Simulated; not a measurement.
This concerns the reaction energy. Reaction: Ti (hcp) + Si (diamond) + 2 TiC (rock salt) → Ti3SiC2 (P6₃/mmc). A negative value means that the right-hand side lies lower.

Ti3SiC2 (P6₃/mmc), 12 atoms in the cell; spin state with PBE: run without spin, k-point mesh 12×12×2 on the run's own vectors.
```
Ti3C2Si
1.0
    3.07230     0.00000     0.00000
   -1.53615     2.66069     0.00000
    0.00000     0.00000    17.72987
Ti Si C
6 2 4
Direct
  0.66667   0.33333   0.36526
  0.33333   0.66667   0.63474
  0.33333   0.66667   0.86526
  0.66667   0.33333   0.13474
  0.00000   0.00000   0.50000
  0.00000   0.00000   0.00000
  0.00000   0.00000   0.75000
  0.00000   0.00000   0.25000
  0.33333   0.66667   0.42770
  0.66667   0.33333   0.57230
  0.66667   0.33333   0.92770
  0.33333   0.66667   0.07230
```

Ti (hcp, P6₃/mmc), 2 atoms in the cell; spin state with PBE: run without spin, k-point mesh 24×24×14 on the run's own vectors. Conventional cell: a = 2.940 Å, b = 2.940 Å, c = 4.654 Å, α = 90.00°, β = 90.00°, γ = 120.00°.

Si (diamond, Fd-3m), 2 atoms in the cell, k-point mesh 10×10×10 on the run's own vectors. Conventional cell: a = b = c = 5.470 Å, α = β = γ = 90.00°.

TiC (rock salt, Fm-3m), 2 atoms in the cell; spin state with PBE: run without spin, k-point mesh 14×14×14 on the run's own vectors.
```
CELL_PARAMETERS angstrom
      0.00000     2.16627     2.16627
      2.16627     0.00000     2.16627
      2.16627     2.16627     0.00000
ATOMIC_POSITIONS crystal
  Ti 0.00000 0.00000 0.00000
  C  0.50000 0.50000 0.50000
```

Plane-wave PAW calculations with the program, its PAW set soft_1, cutoff 420 eV, 500 eV for r2SCAN. The structures are at rest with PBE; other levels are single points on them. Neutral cells; Fermi-Dirac smearing of at most 0.10 eV in the solids, energies taken to zero width. The lattices are those relaxed with PBE, so at other levels the solids can be strained, which adds to the spread. A dispersion term (D3(BJ), or D4 for r2SCAN) was computed beside these levels and is taken off wherever the name lacks it. Space groups of crystals are read within 0.01 Å. Static lattices, no vibrational contributions. Cells are local rest points, mostly with their start's symmetry.

Task: What is the computed value (r2SCAN)?

Result: -1.66 eV, for Ti (hcp) + Si (diamond) + 2 TiC (rock salt) → Ti3SiC2 (P6₃/mmc).

Task: What do the other levels give, and how wide is the spread?

Result: 
```
Functional  value (eV)  less r2SCAN
----------  ----------  -----------
PBE              -1.71        -0.05
```

The levels shown span 0.05 eV, from PBE (-1.71) to r2SCAN (-1.66).
